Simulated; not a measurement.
A 73-atom cell of S interstitial in epsilon TaN, charge 0, off equilibrium (a step of a relaxation). All values below come from PBE, PAW (plane waves to 420 eV). 4×4×4 Γ-centred k-points, no spin polarisation. The relaxation began from host sites. No random moves were made, so the site's symmetry is held. Other starts of this defect can end lower.

```
73
Lattice="10.455 0.000 0.000 -5.227 9.054 0.000 0.000 0.000 8.764" Properties=species:S:1:pos:R:3 pbc="T T T"
Ta    -0.013    -0.022    -0.002
Ta    -0.078     2.974     1.461
Ta     2.615     1.419     1.461
N     -1.043     1.764     0.008
N      2.049    -0.021     0.008
N      1.589     2.752    -0.327
Ta    -0.013    -0.022     2.924
Ta    -0.034     3.014     4.415
Ta     2.627     1.478     4.415
N     -1.043     1.764     2.914
N      2.049    -0.021     2.914
N      1.589     2.752     3.249
Ta    -0.001    -0.001     5.843
Ta    -0.034     3.014     7.270
Ta     2.627     1.478     7.270
N     -1.051     1.760     5.843
N      2.050    -0.031     5.843
N      1.588     2.751     5.843
Ta    -2.602     4.516    -0.002
Ta    -2.641     7.509     1.461
Ta    -0.072     6.071     1.461
N     -3.648     6.284    -0.003
N     -0.554     4.518     0.012
N     -1.048     7.282    -0.003
Ta    -2.602     4.516     2.923
Ta    -2.628     7.533     4.381
Ta    -0.038     6.051     4.380
N     -3.648     6.284     2.924
N     -0.554     4.518     2.910
N     -1.048     7.282     2.925
Ta    -2.624     4.525     5.843
Ta    -2.628     7.533     7.304
Ta    -0.038     6.051     7.305
N     -3.637     6.298     5.843
N     -0.582     4.538     5.843
N     -1.043     7.287     5.843
Ta     5.211     0.005    -0.002
Ta     5.294     2.973     1.461
Ta     7.823     1.467     1.461
N      4.190     1.779     0.012
N      7.266    -0.017    -0.003
N      6.831     2.733    -0.003
Ta     5.211     0.005     2.923
Ta     5.259     2.992     4.380
Ta     7.838     1.491     4.381
N      4.190     1.779     2.910
N      7.266    -0.017     2.924
N      6.831     2.733     2.925
Ta     5.231    -0.010     5.843
Ta     5.259     2.992     7.305
Ta     7.838     1.491     7.304
N      4.221     1.766     5.843
N      7.273    -0.001     5.843
N      6.832     2.740     5.843
Ta     2.685     4.651    -0.441
Ta     2.598     7.540     1.461
Ta     5.231     6.020     1.461
N      1.559     6.307    -0.024
N      4.683     4.503    -0.024
N      4.192     7.261     0.006
Ta     2.685     4.651     3.363
Ta     2.607     7.562     4.389
Ta     5.245     6.038     4.389
N      1.559     6.307     2.946
N      4.683     4.503     2.946
N      4.192     7.261     2.915
Ta     2.647     4.585     5.843
Ta     2.607     7.562     7.297
Ta     5.245     6.038     7.297
N      1.554     6.343     5.843
N      4.716     4.517     5.843
N      4.207     7.286     5.843
S      2.170     3.758     1.461
```

Which atoms (counted from 1) feel the largest forces, and how much energy is released by the end of this relaxation?


```
atom     Fx     Fy     Fz  size (eV/Å)
----  -----  -----  -----  -----------
Ta55   0.16   0.28   0.19         0.37
Ta61   0.16   0.28  -0.19         0.37
Ta67  -0.18  -0.31   0.00         0.36
Ta3   -0.33   0.13   0.00         0.36
Ta2    0.28  -0.22   0.00         0.36
```
Relaxation lowers the energy by 0.064 eV.
